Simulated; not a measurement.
## Worked example: self-consistent single point of InSb (R3m, 2 atoms in the cell) in the unnamed code

Computed with LDA (PW92), default PAW files made with PBE (plane waves; the unnamed code).

Input as run:

Unnamed-code input:
```yaml
crystal:
  lattice:
    - [0.000000, 3.230280, 3.230280]
    - [3.230280, 0.000000, 3.230280]
    - [3.230280, 3.230280, 0.000000]
  atoms:
    - { symbol: In, position: [0.004468, 0.004468, 0.004468] }
    - { symbol: Sb, position: [0.250000, 0.250000, 0.250000] }
basis:
  ecutwfc: 30.9 Ry
kpoints:
  mp_grid:
    grid: [7, 7, 7]
hamiltonian:
  xc: lda
  pseudopotentials:
    kind: paw
scf:
  occupations:
    method: fermi_dirac
    width: 0.0007 Ry
output:
  forces: true
  eigenvalues: true
  stress: true
```

Log, with long lists cut:

```
WARN dft: RAYON_NUM_THREADS=1 ignored (pool sized by the plan → 1); use --threads N
Pseudopotentials: kind: paw
Pseudopotential: In, paw, valence charge 13
Pseudopotential: Sb, paw, valence charge 15
Crystal: 2 atoms, lattice volume = 67.414 Å³
Basis set: ecut = 420.4159175005146 eV, 1363 PW (Γ)
Bands: 18, of which v1, the nominal top of the filled ones, is band 14 counted from 1 (13 counted from 0)
Symmetry: 6 space group operations
Space group: R3m (ITA 160), of the structure as read, at distance tolerance 4.1e-5 Å
k-points: 44 of 343 (time reversal used)
PAW frozen core: In, regenerated for the run's functional, and the local potential with it
PAW frozen core: Sb, regenerated for the run's functional, and the local potential with it
Initial density: superposition of atomic densities (neutral atoms: chi_scale 0, normalization atom), corrected by the library's trained network
Initial wavefunctions: pseudopotential atomic-orbital guess
Eigensolver: davidson
Functional: x = slater, c = lda
SCF iter   1: F=—  HF=-11793.146771 eV  |F-HF|=—  |Δ(HF+E_count)|=         —  Δρ=6.87e-3  dr2=2.00e-2  ethr=1.77e-3  ⟨swp⟩=6.4  Hψ=4434  notcnv=0
all-band conjugate gradients solve this SCF's bands
preconditioner: auto → Kerker (q_TF=auto, 2.357 Å⁻¹)
SCF iter   2: F=—  HF=-11793.140466 eV  |F-HF|=—  |Δ(HF+E_count)|=   6.31e-3  Δρ=3.50e-3  dr2=6.69e-3  ethr=7.14e-5  ⟨swp⟩=2.6  Hψ=1550  notcnv=0
SCF iter   3: F=—  HF=-11793.138755 eV  |F-HF|=—  |Δ(HF+E_count)|=   1.71e-3  Δρ=5.41e-4  dr2=3.70e-4  ethr=2.39e-5  ⟨swp⟩=3.2  Hψ=1594  notcnv=0
SCF iter   4: F=—  HF=-11793.138763 eV  |F-HF|=—  |Δ(HF+E_count)|=   7.98e-6  Δρ=2.76e-4  dr2=1.05e-4  ethr=1.32e-6  ⟨swp⟩=2.0  Hψ=1554  notcnv=0
SCF iter   5: F=—  HF=-11793.138756 eV  |F-HF|=—  |Δ(HF+E_count)|=   7.15e-6  Δρ=1.06e-4  dr2=1.64e-5  ethr=3.75e-7  ⟨swp⟩=2.0  Hψ=1409  notcnv=0
SCF iter   6: F=—  HF=-11793.138758 eV  |F-HF|=—  |Δ(HF+E_count)|=   1.67e-6  Δρ=4.17e-5  dr2=1.48e-6  ethr=5.85e-8  ⟨swp⟩=2.2  Hψ=984  notcnv=0
SCF iter   7: F=-11793.138758 eV  HF=-11793.138758 eV  |F-HF|=1.05e-8  |Δ(HF+E_count)|=   1.19e-7  Δρ=9.96e-6  dr2=5.85e-8  ethr=3.57e-10  ⟨swp⟩=3.9  Hψ=3485  notcnv=0
SCF 1 converged in 7 iterations: F = -11793.138758 eV  dr2 = 5.85e-8
SCF converged after 7 iterations
Free energy (F): -11793.138758 eV
Harris-Foulkes:  -11793.138758 eV  (|F-HF|=1.05e-8)
Internal energy: -11793.138681 eV  (E = F + TS)
E sigma→0 (E₀):  -11793.138719 eV
Entropy (-TS):   -0.000077 eV (-0.038 meV/atom)
Fermi energy:    7.236571 eV
--- Per-component energies (eV) ---
  E_band       = -266.062888
  E_kinetic    = 453.110360
  E_local      = -3199.356451  (includes V_loc(G=0)·N_el)
  E_nonlocal   = 737.132567
  E_hartree    = 1371.193086
  E_xc         = -351.393760
  E_vxc        = -198.461896  (∫ρ·V_xc dr)
  E_paw        = -8443.214547  (= ΣΔE_a)
  E_vpaw       = -800.884124  (= ΣTr[D̂ρ^β])
  E_aug_tail   = 0.000023  (compensation charges beyond the density's cutoff)
  E_ewald      = -2361.453319
  E_core_change = 0.843360  (= ΣΔE_core)
  E_smearing   = -0.000077  (= −TS)
  E_closure    = -0.000000  (closes the sum)
  Σ components = -11793.138758   (vs F -11793.138758, Δ=0.00e0)
--- Forces (eV/Å), atoms counted from 1 ---
  atom   1  In    -0.21083287    -0.21083287    -0.21083287
  atom   2  Sb     0.21083446     0.21083446     0.21083446
  max |Σ_I F_I| component: 1.59e-6 eV/Å
--- Stress (GPa, compression-positive) ---
       -0.159342       0.551150       0.551150
        0.551150      -0.159342       0.551150
        0.551150       0.551150      -0.159342
  P = ⅓ Tr σ = -0.1593 GPa (-1.593 kbar)
  The stress holds the Pulay correction. Without it, at fixed plane waves, as pw.x and ABINIT print it: P = -0.1854 GPa
--- Band table (eV; the first three rows and the last of 44) ---
  k-point 0: bands = ["-21.3518", "-21.3418", "-21.3418", "-21.3249", "-21.3249", "-7.3946", "-7.3771", "-7.3771", "-7.2927", "-7.2927", "-3.6786", "6.7968", "7.0506", "7.2366", "7.2366", "10.0549", "10.0549", "10.2112"]
  k-point 1: bands = ["-21.3516", "-21.3417", "-21.3417", "-21.3248", "-21.3246", "-7.3959", "-7.3813", "-7.3733", "-7.2932", "-7.2927", "-3.4931", "4.9971", "6.8121", "6.9759", "8.0250", "10.3942", "10.5188", "10.6356"]
  k-point 2: bands = ["-21.3513", "-21.3416", "-21.3414", "-21.3246", "-21.3242", "-7.4150", "-7.3753", "-7.3659", "-7.2936", "-7.2918", "-2.9886", "3.0521", "6.3737", "6.5430", "7.8184", "10.7983", "11.0347", "12.3011"]
  k-point 43: bands = ["-21.3518", "-21.3406", "-21.3403", "-21.3247", "-21.3244", "-7.4475", "-7.3524", "-7.3490", "-7.2959", "-7.2939", "-2.1356", "1.3747", "5.0248", "5.9546", "8.7348", "10.7934", "11.5267", "13.6157"]
```

The run converged in 7 iterations.

The starting cell has typed, rounded lattice constants, without a prior relaxation at this level. Its lattice was rescaled by up to half a per cent. One atom was moved a little off its site on purpose. Spin-orbit coupling is off. The unnamed code's pressure includes its estimate of the finite-basis (Pulay) stress. The run gives no clean gap (levels at the Fermi energy touch, overlap or are partly filled at this smearing), which alone does not show that the compound is a metal.
